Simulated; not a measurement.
A 64-atom cell of Si on the In site in zinc-blende InP, charge −1, off equilibrium (a step of a relaxation). All values below come from PBE, PAW (plane waves to 420 eV). 2×2×2 shifted k-points, no spin polarisation. The relaxation began from the geometry relaxed at the charge before, with small random moves. Other starts of this defect can end lower.

```
64
Lattice="11.920 0.000 0.000 0.000 0.000 -11.920 0.000 11.920 0.000" Properties=species:S:1:pos:R:3 pbc="T T T"
Si     0.006     0.033     0.006
In     0.025     2.945    -2.949
In     2.946     2.948    -0.018
In     2.949     0.022    -2.945
P      1.494     4.473    -1.484
P      1.495     1.486    -4.469
P      4.478     1.489    -1.484
P      4.469     4.461    -4.465
In     0.002     5.961     0.005
In    -0.014     8.967    -2.946
In     2.950     8.974     0.015
In     2.981     5.972    -2.977
P      1.375    10.585    -1.325
P      1.482     7.470    -4.449
P      4.450     7.469    -1.481
P      4.453    10.443    -4.446
In     0.006    -0.006    -5.960
In    -0.018     2.945    -8.968
In     2.985     2.976    -5.976
In     2.944    -0.019    -8.971
P      1.476     4.442    -7.475
P      1.322     1.354   -10.551
P      4.444     1.476    -7.476
P      4.445     4.444   -10.438
In     0.005     5.955    -5.963
In     0.017     8.972    -8.975
In     2.990     8.933    -5.946
In     2.983     5.949    -8.934
P      1.498    10.423    -7.444
P      1.497     7.439   -10.431
P      4.474     7.454    -7.450
P      4.475    10.425   -10.432
In     5.967    -0.003     0.005
In     5.978     2.983    -2.977
In     8.974     2.941     0.016
In     8.979    -0.022    -2.939
P      7.479     4.442    -1.472
P      7.482     1.477    -4.447
P     10.594     1.348    -1.377
P     10.446     4.440    -4.441
In     5.964     5.963     0.004
In     5.947     8.935    -2.977
In     8.973     8.974    -0.019
In     8.940     5.947    -2.976
P      7.452    10.431    -1.490
P      7.459     7.448    -4.465
P     10.431     7.438    -1.492
P     10.428    10.430    -4.471
In     5.967    -0.004    -5.961
In     5.949     2.976    -8.941
In     8.946     2.980    -5.944
In     8.973     0.019    -8.976
P      7.454     4.466    -7.456
P      7.445     1.491   -10.431
P     10.428     1.490    -7.445
P     10.435     4.468   -10.429
In     5.960     5.957    -5.954
In     5.981     8.938    -8.935
In     8.938     8.937    -5.976
In     8.941     5.974    -8.933
P      7.477    10.435    -7.476
P      7.481     7.476   -10.443
P     10.443     7.476    -7.471
P     10.606    10.584   -10.581
```

Task: Which atoms (counted from 1) feel the largest forces, and how much energy is released by the end of this relaxation?

Result: 
```csv
atom,Fx,Fy,Fz,size (eV/Å)
P22,0.27,0.07,-0.08,0.29
P39,-0.15,0.05,0.20,0.26
P64,-0.24,-0.04,0.03,0.25
P13,-0.20,-0.02,-0.13,0.24
Si1,0.05,-0.20,-0.12,0.24
```
Relaxation lowers the energy by 0.036 eV.
